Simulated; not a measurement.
A structure of Pt(Al,Ga) alloy cell AlGa3Pt4 (FeSi (B20) type start) off equilibrium:

```yaml
crystal:
  lattice:
    - [4.96175, 4.96246, 4.96135]
    - [-4.96155, 4.96277, -4.96186]
    - [-4.96376, -4.96297, 4.96387]
  atoms:
    - { symbol: Pt, position: [0.50118, 0.39745, 0.24457] }
    - { symbol: Pt, position: [0.49946, 0.89673, 0.75754] }
    - { symbol: Pt, position: [0.99576, 0.90078, 0.24561] }
    - { symbol: Pt, position: [0.00264, 0.40566, 0.74970] }
    - { symbol: Pt, position: [0.59736, 0.35206, 0.59906] }
    - { symbol: Pt, position: [0.60097, 0.84737, 0.09332] }
    - { symbol: Pt, position: [0.10969, 0.85400, 0.60853] }
    - { symbol: Pt, position: [0.09357, 0.34402, 0.10053] }
    - { symbol: Pt, position: [0.74341, 0.75237, 0.65449] }
    - { symbol: Pt, position: [0.74739, 0.24648, 0.14383] }
    - { symbol: Pt, position: [0.25564, 0.24999, 0.65350] }
    - { symbol: Pt, position: [0.25076, 0.75045, 0.14885] }
    - { symbol: Pt, position: [0.15722, 0.50641, 0.51156] }
    - { symbol: Pt, position: [0.14912, 0.99959, 0.99492] }
    - { symbol: Pt, position: [0.65058, 0.99910, 0.49765] }
    - { symbol: Pt, position: [0.64549, 0.49573, 0.99713] }
    - { symbol: Al, position: [0.49963, 0.59370, 0.75036] }
    - { symbol: Ga, position: [0.49802, 0.09537, 0.24541] }
    - { symbol: Ga, position: [0.00062, 0.10077, 0.75141] }
    - { symbol: Ga, position: [0.00141, 0.60040, 0.25116] }
    - { symbol: Ga, position: [0.40022, 0.64870, 0.40056] }
    - { symbol: Al, position: [0.40569, 0.15402, 0.90492] }
    - { symbol: Ga, position: [0.90164, 0.15250, 0.40094] }
    - { symbol: Ga, position: [0.90019, 0.65353, 0.90115] }
    - { symbol: Ga, position: [0.24872, 0.25068, 0.34809] }
    - { symbol: Al, position: [0.25063, 0.75146, 0.84944] }
    - { symbol: Ga, position: [0.75245, 0.75051, 0.35146] }
    - { symbol: Ga, position: [0.74817, 0.24749, 0.84352] }
    - { symbol: Ga, position: [0.84921, 0.50294, 0.50113] }
    - { symbol: Al, position: [0.84740, 0.99978, 0.99981] }
    - { symbol: Ga, position: [0.34990, 0.99988, 0.50156] }
    - { symbol: Ga, position: [0.34586, 0.50006, 0.99828] }
```

The numbers are results of PBE (plane waves to 420 eV, PAW), not measurements. Scalar-relativistic, without spin–orbit coupling. Its k-point mesh 5×5×5, Fermi–Dirac width 0.05 eV.

Question: What forces act on the atoms (eV/Å, in the order given), and what is the pressure?

Answer: 
```tsv
atom	Fx	Fy	Fz
Pt1	-0.141	-0.114	0.051
Pt2	0.050	0.236	-0.233
Pt3	0.022	0.021	0.220
Pt4	-0.027	-0.205	0.077
Pt5	0.114	0.123	0.074
Pt6	-0.118	-0.207	0.027
Pt7	0.013	-0.093	-0.334
Pt8	-0.031	0.239	0.004
Pt9	0.173	0.114	0.079
Pt10	-0.169	0.122	0.157
Pt11	0.018	-0.136	-0.151
Pt12	0.010	-0.047	-0.010
Pt13	0.213	-0.053	-0.189
Pt14	-0.005	-0.028	0.159
Pt15	-0.100	-0.037	-0.076
Pt16	-0.041	0.103	0.063
Al17	0.024	-0.058	0.083
Ga18	0.162	-0.180	0.253
Ga19	0.276	-0.187	0.183
Ga20	0.188	-0.286	0.223
Ga21	-0.256	0.197	0.202
Al22	-0.087	0.070	0.057
Ga23	-0.203	0.260	0.217
Ga24	-0.186	0.201	0.216
Ga25	0.254	0.168	-0.201
Al26	0.088	0.116	-0.035
Ga27	0.241	0.254	-0.213
Ga28	0.176	0.197	-0.171
Ga29	-0.170	-0.200	-0.279
Al30	-0.101	-0.153	-0.119
Ga31	-0.148	-0.237	-0.207
Ga32	-0.236	-0.202	-0.128
```

Pressure: -0.60 GPa.
